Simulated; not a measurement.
Start of a relaxation of (MgTe)4/(HgTe)5 zinc blende (111) superlattice on HgTe (MgTe held in this type, which need not be the stable form):

```xyz
18
Lattice="4.7030 0.0000 0.0000 -2.3515 4.0730 0.0000 0.0000 0.0000 33.9677" Properties=species:S:1:pos:R:3 pbc="T T T"
Mg     0.0000     0.0000     0.0000
Te     0.0000     0.0000     2.7694
Mg     0.0000     2.7153     3.6925
Te     0.0000     2.7153     6.4619
Mg     2.3515     1.3577     7.3850
Te     2.3515     1.3577    10.1544
Mg     0.0000     0.0000    11.0776
Te     0.0000     0.0000    13.8470
Hg     0.0000     2.7153    14.8068
Te     0.0000     2.7153    17.6865
Hg     2.3515     1.3577    18.6464
Te     2.3515     1.3577    21.5260
Hg     0.0000     0.0000    22.4859
Te     0.0000     0.0000    25.3655
Hg     0.0000     2.7153    26.3254
Te     0.0000     2.7153    29.2051
Hg     2.3515     1.3577    30.1650
Te     2.3515     1.3577    33.0446
```

Computed with PBE (plane waves to 420 eV, PAW). Scalar-relativistic, without spin–orbit coupling. Its k-point mesh 9×9×1, Fermi–Dirac width 0.01 eV.

Held fixed: cell quantities a, b, angles; free forces relaxed under 0.02 eV/Å.

### Question
What does it relax into, and how much energy is released?

### Answer
The energy falls by 0.031 eV, and the end has space group P3m1, which the start had and the run cannot lower.

```xyz
18
Lattice="4.7030 0.0000 0.0000 -2.3515 4.0730 0.0000 0.0000 0.0000 33.9472" Properties=species:S:1:pos:R:3 pbc="T T T"
Mg     0.0000     0.0000    -0.0512
Te     0.0000     0.0000     2.7793
Mg     0.0000     2.7153     3.6509
Te     0.0000     2.7153     6.4752
Mg     2.3515     1.3577     7.3458
Te     2.3515     1.3577    10.1711
Mg     0.0000     0.0000    11.0302
Te     0.0000     0.0000    13.8575
Hg     0.0000     2.7153    14.8099
Te     0.0000     2.7153    17.6825
Hg     2.3515     1.3577    18.6372
Te     2.3515     1.3577    21.5169
Hg     0.0000     0.0000    22.4784
Te     0.0000     0.0000    25.3560
Hg     0.0000     2.7153    26.3190
Te     0.0000     2.7153    29.1948
Hg     2.3515     1.3577    30.1619
Te     2.3515     1.3577    33.0511
```
